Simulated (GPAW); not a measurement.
Checking a run of GPAW on WSeS (a WS2 layer on a WSe2 layer, with vacuum along c; P3m1, 6 atoms in the cell). The aim is a self-consistent single point with DFT LDA (Perdew-Wang 92), plane waves, GPAW PAW datasets LDA (gpaw-data 1.0.1).

Cell that was meant: a = 3.2089 Å, b = 3.2089 Å, c = 22.5001 Å, α = 90.00°, β = 90.00°, γ = 120.00°.

Part of the input:

```python
calc = GPAW(mode={'name': 'pw', 'ecut': 550},
            xc='LDA',
            kpts={'size': (6, 6, 1), 'gamma': True},
            occupations={'name': 'fermi-dirac', 'width': 0.5},
            nbands=-6,
            convergence={'forces': 0.001, 'bands': -4},
            symmetry={'symmorphic': False, 'tolerance': 0.0005},
```

Output (repeated stretches shortened):

```
Input parameters:
  convergence: {bands: -4,
                forces: 0.001}
  kpts: {gamma: True,
         size: (6, 6, 1)}
  maxiter: 100
   [... lines left out ...]
   5 S     -0.000002    1.852635    4.907272    ( 0.0000,  0.0000,  0.0000)

Unit cell:
           periodic     x           y           z      points  spacing
  1. axis:    yes    3.208856    0.000000    0.000000    18     0.1544
  2. axis:    yes   -1.604428    2.778951    0.000000    18     0.1544
  3. axis:    yes    0.000000    0.000000   22.500099   125     0.1800

  Lengths:   3.208856   3.208856  22.500099
  Angles:   90.000000  90.000000 119.999998

Effective grid spacing dv^(1/3) = 0.1705
     iter     time        total  log10-change:
                         energy   eigst   dens  force
iter:   1 --:--:--   -47.988448   +0.30
iter:   2 --:--:--   -47.982902   -0.75  -1.25
iter:   3 --:--:--   -47.713993   -1.44  -1.27
iter:   4 --:--:--   -47.463434   -1.20  -1.35
iter:   5 --:--:--   -47.417340   -2.11  -1.68
iter:   6 --:--:--   -47.414518   -1.82  -1.77
iter:   7 --:--:--   -47.424627c  -2.11  -2.02
iter:   8 --:--:--   -47.388017   -2.45  -2.00
iter:   9 --:--:--   -47.388049   -2.78  -2.42
iter:  10 --:--:--   -47.385500c  -3.36  -2.55
   [... lines left out ...]
iter:  16 --:--:--   -47.386484c  -5.27  -3.66
iter:  17 --:--:--   -47.386437c  -5.27  -3.78
iter:  18 --:--:--   -47.386460c  -5.78  -4.06c
iter:  19 --:--:--   -47.386433c  -6.06  -4.07c
iter:  20 --:--:--   -47.386358c  -6.18  -4.15c
iter:  21 --:--:--   -47.386337c  -6.49  -4.47c
iter:  22 --:--:--   -47.386335c  -6.74  -4.48c
iter:  23 --:--:--   -47.386331c  -6.91  -4.49c
iter:  24 --:--:--   -47.386341c  -7.08  -4.59c
iter:  25 --:--:--   -47.386337c  -7.29  -4.93c
iter:  26 --:--:--   -47.386341c  -7.51c -5.06c
iter:  27 --:--:--   -47.386343c  -7.69c -5.20c -3.48c
Converged after 27 iterations.

Dipole moment: (-6.493459, 3.749001, -0.455109) |e|*Ang

Energy contributions relative to reference atoms: (reference = -1030715.727595)

Kinetic:        +50.744438
Potential:      -50.422338
External:        +0.000000
XC:             -47.052340
Entropy (-ST):   -1.249372
Local:           -0.031417
SIC:             +0.000000
--------------------------
Free energy:    -48.011029
Extrapolated:   -47.386343

Showing only first 2 kpts
 Kpt  Band  Eigenvalues  Occupancy
  0    24      1.60920    1.84539
  0    25      2.31403    1.48914
  0    26      4.81413    0.03852
  0    27      4.81416    0.03852

  1    24      1.47478    1.87964
  1    25      1.81100    1.77708
  1    26      4.28140    0.10783
  1    27      4.59122    0.05951

   [... lines left out ...]
Fermi level: 2.84896
Gap: 1.211 eV
Direct gap: 1.386 eV
   [... lines left out ...]
  1 W     0.00000    0.00000   -0.01675
  2 Se    0.00000    0.00000    0.44451
  3 Se    0.00000   -0.00000   -0.52406
  4 S     0.00000    0.00000   -0.21273
  5 S     0.00000    0.00000    0.28731

Stress tensor:
     0.000476     0.000000     0.000000
     0.000000     0.000476    -0.000000
     0.000000    -0.000000    -0.008338
Stress (GPa, Voigt): [ 0.0762  0.0762 -1.3359 -0.      0.      0.    ]
```

Task: Is this run sound? If not, what is wrong?

Result: The run is not sound. The fault is a smearing width that is far too large. A width of many tenths of an electronvolt moves electrons far across the Fermi level or the gap, and the free energy and its derivatives carry a large smearing term. To fix it, use a width small against the gap or band features. The run converged in 27 iterations without an error; against the sound input the free energy goes down by 54.7 meV/atom, the pressure goes from -0.36 to 0.39 GPa, the largest force goes from 0.291 to 0.524 eV/Å and the levels on both sides of the gap are partly filled, while the gap between them on the mesh goes from 0.87 to 1.21 eV.

An input that runs soundly differs in these lines (not the only fix; some lines may just follow from the change or write a value another way):
```diff
-            occupations={'name': 'fermi-dirac', 'width': 0.5},
+            occupations={'name': 'fermi-dirac', 'width': 0.02},
```

With that input, the run converged in 35 iterations: free energy E − TS (from the program's reference atoms) -47.6827 eV; top of the valence band (on the code's own zero) 2.39 eV; gap on the k-point mesh 0.87 eV; pressure -0.36 GPa; largest force (vector length) 0.291 eV/Å (DFT LDA (Perdew-Wang 92), plane waves, GPAW PAW datasets LDA (gpaw-data 1.0.1)).

On the sound input: the starting cell comes from a database of computed structures (which also holds hypothetical and non-ambient phases and stackings), without a prior relaxation at this level. Its lattice was rescaled by a random factor within 2.5 % of one. Spin-orbit coupling is off. The pressure is taken over the whole cell, vacuum included.
